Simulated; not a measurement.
## Response to strain in PbSe

The parent structure is PbSe in the rock salt structure (space group Fm-3m, No. 225).

```xyz
2
Lattice="0.0000 3.1089 3.1089 3.1089 0.0000 3.1089 3.1089 3.1089 0.0000" Properties=species:S:1:pos:R:3 pbc="T T T"
Pb     0.0000     0.0000     0.0000
Se     3.1089     3.1089     3.1089
```

Cartesian axes are those of the cell as printed.

Strains are applied to the cell and any free atomic positions relax.

Level of theory: PBE, spin-orbit coupling left out.

```
uniaxial strain ε_zz (%)  band gap (eV)
------------------------  -------------
-3                                 0.31
-2.5                               0.34
-2                                 0.36
-1.5                               0.38
-1                                    ?
-0.5                               0.42
0                                  0.43
```

Fit E_g = E₀ + Dε (ε in %) to the rows shown and predict the withheld row.

Least squares on the printed values gives E₀ = 0.44 eV, D = 39.8 meV per % of strain (largest residual 0.01 eV); this predicts 0.40 eV, and the run gives 0.40 eV, in agreement.

With Pb present, leaving out spin-orbit coupling can change the band edges. Stability against distortions was not tested.
